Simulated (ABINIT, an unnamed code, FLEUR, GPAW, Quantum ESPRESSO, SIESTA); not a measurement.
**Code comparison for B₆Pb (Pm-3m, 7 atoms in the cell)**

Self-consistent single point.

```
CELL_PARAMETERS angstrom
      4.15257     0.00000     0.00000
      0.00000     4.15257     0.00000
      0.00000     0.00000     4.15257
ATOMIC_POSITIONS crystal
  B  0.20300 0.50000 0.50000
  B  0.79700 0.50000 0.50000
  B  0.50000 0.20300 0.50000
  B  0.50000 0.79700 0.50000
  B  0.50000 0.50000 0.20300
  B  0.50000 0.50000 0.79700
  Pb 0.00000 0.00000 0.00000
```

Shared settings, as the unnamed code writes them: kpoints.mp_grid.grid = 5 5 5; scf.occupations.method = fixed. Potentials and cutoffs stand in the table.

| code | model | pressure (GPa) | largest force (eV/Å) | gap on the mesh (eV) | cutoff |
|---|---|---|---|---|---|
| SIESTA | LDA PW92, numerical atomic orbitals DZP, PseudoDojo LDA standard norm-conserving potentials (rewritten from UPF to PSML) | 5.29 | 0.286 | 0.994 | grid 350 Ry |
| FLEUR | LDA (Perdew-Zunger), all-electron FLAPW (FLEUR), scalar-relativistic valence | – | – | 1.033 | Kmax 4.1 1/bohr |
| unnamed code | LDA (PW92), PAW files made with PBE | 0.90 | 0.007 | 1.040 | default |
| Quantum ESPRESSO | LDA (PZ), GBRV 1.5 ultrasoft (LDA) pseudopotentials | 1.53 | 0.033 | 1.034 | 40 Ry |
| GPAW | LDA (Perdew-Wang 92), GPAW PAW datasets LDA (gpaw-data 1.0.1) | – | 0.000 | 1.028 | 950 eV |
| ABINIT | LDA (PW92), norm-conserving pseudopotentials (PseudoDojo nc-sr-04 LDA standard) | 1.13 | 0.010 | 1.036 | 38 Ha |

A dash marks a value that a program does not give, or that is left out as unsure.

Gaps are read on the mesh. Another mesh or the band path gives a smaller gap, so these values are not converged in the mesh.

On the unnamed code's run: spin-orbit coupling is off.

The spread over the programs that give each value: pressure within 4.39 GPa; largest force within 0.286 eV/Å; gap on the mesh within 0.046 eV.

SIESTA uses small atom-centred bases, whose incompleteness enters pressures, forces and empty levels differently from a plane-wave cutoff. FLEUR treats all electrons, but the usual bases taken here (sphere radii, linearisation, local orbitals, empty states) were not tested for convergence, so the values are no reference for the others. The unnamed code's pressure is given at a fixed set of plane waves, as the other plane-wave codes print theirs; with its correction for the finite basis it is 1.08 GPa. The pressure of GPAW is left out: its cutoff lies under the one at which its stress was checked. The same LDA comes in different parametrisations, which differ slightly. In the pressure, SIESTA (by 4.16) lies more than 1 GPa from the median of the plane-wave programs. In the force vectors, SIESTA (by 0.281) lies more than 0.08 eV/Å from the median of the plane-wave programs.

On the base mesh (4 4 4) the same programs gave: the unnamed code pressure 0.86 GPa, gap on the mesh 0.918 eV; Quantum ESPRESSO pressure 1.49 GPa, gap on the mesh 0.912 eV; ABINIT pressure 1.09 GPa, gap on the mesh 0.913 eV; GPAW gap on the mesh 0.905 eV; FLEUR gap on the mesh 0.906 eV; SIESTA pressure 5.20 GPa, gap on the mesh 0.866 eV.

The values differ from the base mesh's, so the mesh still matters here: the table compares the programs at equal settings.

The starting cell comes from a database of computed structures (which also holds hypothetical and non-ambient phases and stackings), without a prior relaxation at this level. Its lattice was rescaled by a random factor within 2.5 % of one.

Left out of this page: CP2K (on another mesh).

Keys are those of the unnamed code.
